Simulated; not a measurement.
Sb, pressure series

The reference is Sb in the A7 type structure (space group R-3m, No. 166; a = 4.269 Å, c = 10.717 Å (hexagonal axes)).

Cell and atoms are relaxed at each pressure.

All numbers come from PBEsol-D3(BJ) (PAW; 420 eV plane waves; no SOC), earlier PAW set.

Notes on the quantities. enthalpy: H = E + PV relative to the base's energy.

```csv
case,shortest interatomic distance,density,enthalpy
base,5.500 bohr,7.17 g/cm³,–
pressure −2 GPa,5.524 bohr,6.86 g/cm³,-0.36 eV/atom
pressure −1 GPa,5.511 bohr,7.03 g/cm³,-0.18 eV/atom
pressure 3 GPa,5.532 bohr,7.61 g/cm³,+0.51 eV/atom
pressure 7 GPa,5.549 bohr,7.98 g/cm³,+1.16 eV/atom
pressure 15 GPa,5.422 bohr,8.56 g/cm³,+2.38 eV/atom
pressure 30 GPa,5.256 bohr,9.39 g/cm³,+4.48 eV/atom
pressure 50 GPa,5.410 bohr,11.19 g/cm³,+6.51 eV/atom
pressure 75 GPa,5.271 bohr,12.10 g/cm³,+9.21 eV/atom
pressure 100 GPa,5.165 bohr,12.86 g/cm³,+11.74 eV/atom
```

From 7 to 30 GPa the relaxed structure is simple cubic (Pm-3m), and from 50 GPa on it is body-centred cubic (Im-3m). Load acts through the strain it causes; cell and atoms are relaxed under it. Whether these cells are dynamically stable was not tested. Each relaxation started from the structure at the neighbouring pressure and finds a nearby minimum, not necessarily the phase of lowest enthalpy, so the pressures at which the form changes are not equilibrium transition pressures. Other high-pressure phases were not computed. Up to 3 GPa the structure keeps the A7 form; between 3 and 7 GPa its short and long interatomic distances become equal and its bond angles reach 90°, which makes it simple cubic. Between 30 and 50 GPa it changes again, to body-centred cubic, where the shortest distance grows although the density rises.
